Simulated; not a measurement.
# Band offsets of ZnO against GaN

Offsets in eV, ZnO less GaN, by the potential line-up in superlattices of n layers of GaN and m of ZnO; unequal periods and cells without a usable line-up are left out; lattices are PBE's; HSE06 edges stand on the PBE line-up; where a layer carries a field, the mean of both interfaces. Materials are held in the type named, stable or not.

Values marked by level come from PBE (plane waves to 420 eV, PAW); HSE06 (plane waves to 420 eV, PAW). Geometries and values that name no level are of the first. No spin–orbit coupling; PBE gaps are too small against experiment. HSE06 ran on meshes of its own (6×6×5, 6×6×4, 6×5×6); its edges and gaps are taken over the mesh and over extra points off it, mostly where PBE has its edges.

```tsv
type and plane	in-plane lattice	n/m	interfaces	ΔEv PBE	ΔEc PBE	ΔEv HSE06	ΔEc HSE06
(1) zinc blende (001)	GaN	6/6	mixed-anion c2x2	+0.03	–	-0.41	–
(2) zinc blende (001)	GaN	6/6	mixed-cation c2x2	-0.84	–	-1.28	–
(3) zinc blende (001)	ZnO	6/6	mixed-anion 1x2	-0.05	–	-0.49	–
(4) zinc blende (001)	ZnO	6/6	mixed-anion 2x1	-0.05	–	-0.49	–
(5) zinc blende (110)	GaN	7/7	plain	-0.33	–	-0.78	–
```
